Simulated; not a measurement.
# A computed series for Au: response to strain and stress

The reference is Au in the fcc (Cu type) structure (space group Fm-3m, No. 225; a = 4.158 Å; relaxed with 0.1 eV smearing). Axes: x, y, z lie along the cube axes.

Strains are applied to the cell and any free atomic positions relax; under biaxial strain the out-of-plane vector relaxes too; under stress the whole cell relaxes.

The values are results of PBE (PAW, no spin-orbit coupling), earlier PAW set, not measurements.

Candidates:
(a) uniaxial stress, 0.5 GPa compression along x
(b) uniaxial strain ε_xx = +5.99 %
(c) isotropic strain +4.17 %
(d) biaxial strain +2.67 %, plane normal [001], relaxed out of plane

Notes on the quantities. energy relative to the base: free energy F.

Problem. Order them by energy relative to the base, lowest first.

Solution. (a) uniaxial stress, 0.5 GPa compression along x (+0.7 meV/atom), (d) biaxial strain +2.67 %, plane normal [001], relaxed out of plane (+3.0 meV/atom), (b) uniaxial strain ε_xx = +5.99 % (+27 meV/atom), (c) isotropic strain +4.17 % (+100 meV/atom)

Stability under load was not tested beyond the relaxation.
